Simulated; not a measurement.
Consider the energy of the reaction as written. Reaction: 82 Si (diamond) + 14 Ge (diamond) → cell A. Negative: the products are lower in energy.

Cell A: a cell of 96 sites of Si (diamond, Fd-3m) with composition Si82Ge14, with 0 sites empty, 14 held by another element and 0 atoms off the sites, a layer of pure Si against a layer of Si-Ge alloy, repeated along the long axis; spin state with PBE: run without spin, k-point mesh 3×3×1.
```xyz
96
Lattice="7.7357 0.0000 0.0000 0.0000 7.7357 0.0000 0.0000 0.0000 32.8199" Properties=species:S:1:pos:R:3 pbc="T T T"
Si    -0.0017    -0.0130    -0.0900
Si    -0.0103     3.8787    -0.0636
Si     3.8698     0.0092    -0.0559
Si     3.8784     3.8566    -0.0441
Si     1.9270    -0.0047     1.2782
Si     1.9305     3.8710     1.2838
Si     5.8091    -0.0063     1.2821
Si     5.8059     3.8730     1.3040
Si     1.9288     1.9319     2.6313
Si     1.9337     5.8025     2.6388
Si     5.8079     1.9285     2.6382
Si     5.8028     5.8063     2.6487
Si     0.0021     1.9322     3.9930
Si     0.0027     5.8029     3.9947
Si     3.8668     1.9311     3.9831
Si     3.8662     5.8040     3.9946
Si     0.0022     0.0004     5.3456
Si     0.0014     3.8670     5.3433
Si     3.8672     0.0027     5.3445
Si     3.8680     3.8647     5.3403
Si     1.9343     0.0013     6.6971
Si     1.9346     3.8666     6.6956
Si     5.8032     0.0015     6.6957
Si     5.8029     3.8664     6.6942
Si     1.9327     1.9335     8.0494
Si     1.9340     5.8023     8.0465
Si     5.8051     1.9343     8.0503
Si     5.8039     5.8016     8.0455
Si     0.0022     1.9331     9.4074
Si     0.0011     5.8028     9.4015
Si     3.8678     1.9333     9.3969
Si     3.8691     5.8026     9.3946
Si     0.0003    -0.0024    10.7616
Si     0.0036     3.8705    10.7562
Si     3.8697    -0.0009    10.7476
Si     3.8662     3.8690    10.7436
Si     1.9425    -0.0039    12.1065
Si     1.9414     3.8724    12.1069
Si     5.7954    -0.0004    12.1095
Si     5.7963     3.8687    12.0945
Si     1.9452     1.9340    13.4513
Si     1.9482     5.8024    13.4689
Si     5.7943     1.9422    13.4524
Si     5.7904     5.7940    13.4545
Si     0.0031     1.9393    14.7755
Si    -0.0053     5.7970    14.7816
Si     3.8686     1.9420    14.8218
Si     3.8766     5.7945    14.8424
Ge    -0.0277     0.0025    16.1707
Ge     0.0063     3.8660    16.1931
Si     3.8954     0.0104    16.1700
Si     3.8651     3.8582    16.2064
Ge     1.9668     0.0001    17.5828
Si     1.9581     3.8672    17.5952
Si     5.7711     0.0323    17.5739
Si     5.7805     3.8368    17.5703
Si     1.9340     1.9557    18.9632
Si     1.9635     5.7800    18.9615
Si     5.7995     1.9376    18.9596
Ge     5.7681     5.7997    18.9422
Si     0.0064     1.9296    20.3232
Ge     0.0270     5.8101    20.3646
Si     3.8589     1.9599    20.3033
Si     3.8390     5.7781    20.3543
Si     0.0089     0.0430    21.7453
Si     0.0327     3.8287    21.7042
Ge     3.8571     0.0195    21.7170
Si     3.8320     3.8503    21.6910
Si     1.9138     0.0195    23.1300
Si     1.9329     3.8481    23.0891
Si     5.8200     0.0410    23.0970
Ge     5.7998     3.8241    23.0526
Si     1.9297     1.9444    24.4932
Si     1.9461     5.7913    24.4358
Si     5.8012     1.9213    24.4998
Ge     5.7845     5.8148    24.4538
Si    -0.0031     1.9418    25.8578
Ge     0.0302     5.7952    25.8738
Si     3.8662     1.9605    25.8414
Si     3.8355     5.7720    25.8258
Si    -0.0175     0.0315    27.2281
Si     0.0027     3.8374    27.2544
Ge     3.8818    -0.0100    27.2067
Si     3.8622     3.8746    27.2211
Ge     1.9040    -0.0089    28.6346
Si     1.9364     3.8789    28.5972
Si     5.8262    -0.0193    28.6037
Si     5.7970     3.8857    28.5842
Ge     1.9396     1.9745    30.0501
Si     1.9024     5.7662    29.9896
Ge     5.7968     1.9373    29.9977
Si     5.8332     5.7961    29.9572
Si    -0.0117     1.9456    31.4217
Si    -0.0071     5.7874    31.3614
Si     3.8805     1.9381    31.4337
Ge     3.8746     5.7955    31.3549
```

Reference: Si (diamond, Fd-3m), 96 atoms in the cell, the relaxed perfect crystal repeated, atoms not moved again, k-point mesh 3×3×1 on the run's own vectors.

Reference: Ge (diamond, Fd-3m), 2 atoms in the cell, k-point mesh 10×10×10 on the run's own vectors. Conventional cell: a = 5.760 Å, b = 5.760 Å, c = 5.760 Å, α = 90.00°, β = 90.00°, γ = 90.00°.

Plane-wave PAW calculations with the program, its default PAW set, cutoff 420 eV, 500 eV for r2SCAN. The structures are at rest with PBE, within the held lattices; other levels are single points on them. HSE06 runs on coarser k-point meshes, mended by the PBE difference between the two meshes. Neutral cells; Fermi-Dirac smearing of at most 0.05 eV in the solids, energies taken to zero width. The lattices of Si and Ge are those relaxed with PBE. Cell A is held at silicon's lattice in all three directions, so its energy includes the strain of fitting Ge into it. At other levels the pure elements can be strained too, which adds to the spread and can change the sign. Larger cells are relaxed from a start prepared with the learned potential CHGNet, on a coarser mesh till forces fall under 0.03 eV/Å, which some starts already meet. A dispersion term (D3(BJ), or D4 for r2SCAN) was computed beside these levels and is taken off wherever the name lacks it. The PAW files were made for PBE and serve at the other functionals too. Space groups of crystals are read within 0.01 Å. Nuclei at rest; no vibrational terms. No structure search was made; lower ones may exist. Values are for these cell sizes.

Levels: PBE, LDA, PBEsol, r2SCAN, r2SCAN+D4, HSE06.

Q: Do the levels agree on the sign?

A: uphill: PBE (1.05), PBEsol (0.25), r2SCAN (0.26), HSE06 (0.37); downhill: LDA (-0.30); too close to call: r2SCAN+D4 (0.03) (values in eV; within 0.05 eV of zero counts as too close to call). The levels shown span 1.35 eV, from LDA (-0.30) to PBE (1.05). They disagree on the sign.
